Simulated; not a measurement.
Base system: SnO in the litharge type structure (space group P4/nmm, No. 129; layered, stacked along the Cartesian z axis).

```yaml
crystal:
  lattice:
    - [3.77006, 0.00000, 0.00000]
    - [0.00000, 3.77006, 0.00000]
    - [0.00000, 0.00000, 4.55986]
  atoms:
    - { symbol: Sn, position: [0.50000, 0.00000, 0.25348] }
    - { symbol: Sn, position: [0.00000, 0.50000, 0.74652] }
    - { symbol: O, position: [0.00000, 0.00000, 0.00000] }
    - { symbol: O, position: [0.50000, 0.50000, 0.00000] }
```

Cartesian axes are those of the cell as printed.

The values are results of PBEsol-D3(BJ) (PAW, no SOC), not measurements.

Strains are applied to the cell and any free atomic positions relax; under biaxial strain the out-of-plane vector relaxes too.

One change was made to it. Results:

The pressure (mean of the normal stresses, compression positive) goes from zero to 1.9 GPa; the volume per atom falls by 0.36 Å³ to 15.84 Å³; the band gap remains zero.

Q: Name the change that was made.
A) uniaxial strain ε_xx = +3.17 %
B) isotropic strain −4.29 %
C) biaxial strain −1.52 %, plane normal [001], relaxed out of plane

A: C, biaxial strain −1.52 %, plane normal [001], relaxed out of plane. For comparison, the pressure in the other runs: isotropic strain −4.29 % gives 10.8 GPa; uniaxial strain ε_xx = +3.17 % gives -2.0 GPa.

Without a gap, meshes like the base's 12×12×10 leave anisotropic stresses uncertain by several tenths of a GPa, and small strain energies with them. No phonon test of stability was made. The final runs are not spin-polarised. A zero or small gap of SnO can be the functional's error rather than a property of the material.
